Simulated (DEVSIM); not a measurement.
Structure: abrupt In0.49Ga0.51P n-p junction, at 300 K.

```tsv
layer (left to right)	material	thickness (μm)	Nd (cm⁻³)	Na (cm⁻³)	τn (s)	τp (s)
1	In0.49Ga0.51P	16.0	5.5e16	-	3.6e-9	3.6e-9
2	In0.49Ga0.51P	15.0	-	1.8e14	3.6e-9	3.6e-9
```

Left contact: ohmic. Right contact: ohmic. Voltage is applied to the left contact. Recombination: SRH at mid-gap. Mobility is constant in doping.

Constants are typed, rounded textbook-type inputs, not results; the design itself was drawn at random and stands for no fabricated device. Values at 300 K.

```csv
parameter,In0.49Ga0.51P
gap (eV),1.89
affinity (eV),4
permittivity,11.8
Nc (cm⁻³),9e17
Nv (cm⁻³),1.3e19
μn (cm²/Vs),1500
μp (cm²/Vs),80
```

Model (solved in DEVSIM): 1D drift-diffusion, Boltzmann statistics, complete ionisation; no tunnelling, impact ionisation, image-force lowering or self-heating.

**Question.** Tabulate band edges, carrier densities and field at zero bias.

**Answer.** Energies count from the Fermi level of the right contact; mesh points crowd at the junctions.

```
x (μm)   Ec (eV)  Ev (eV)  n (cm⁻³)  p (cm⁻³)  field (V/cm)
-------  -------  -------  --------  --------  ------------
0.000      0.072   -1.818    5.5e16     < 1e2           ≈ 0
0.04252    0.072   -1.818    5.5e16     < 1e2           ≈ 0
0.1601     0.072   -1.818    5.5e16     < 1e2           ≈ 0
0.4651     0.072   -1.818    5.5e16     < 1e2           ≈ 0
1.850      0.072   -1.818    5.5e16     < 1e2           ≈ 0
5.159      0.072   -1.818    5.5e16     < 1e2           ≈ 0
11.48      0.072   -1.818    5.5e16     < 1e2           ≈ 0
14.84      0.072   -1.818    5.5e16     < 1e2           ≈ 0
15.60      0.072   -1.818    5.5e16     < 1e2           ≈ 0
15.87      0.072   -1.818    5.5e16     < 1e2            13
15.97      0.077   -1.812    4.5e16     < 1e2          2900
16.01      0.121   -1.769    8.2e15     < 1e2         12000
16.08      0.188   -1.702    6.3e14     < 1e2          9000
16.26      0.345   -1.545    1.4e12     < 1e2          8200
17.08      0.925   -0.965       260       800          6000
19.03      1.572   -0.318     < 1e2    5.8e13           810
24.09      1.601   -0.289     < 1e2    1.8e14           ≈ 0
28.41      1.601   -0.289     < 1e2    1.8e14           ≈ 0
30.34      1.601   -0.289     < 1e2    1.8e14           ≈ 0
30.78      1.601   -0.289     < 1e2    1.8e14           ≈ 0
30.93      1.601   -0.289     < 1e2    1.8e14           ≈ 0
31.00      1.601   -0.289     < 1e2    1.8e14           ≈ 0
```
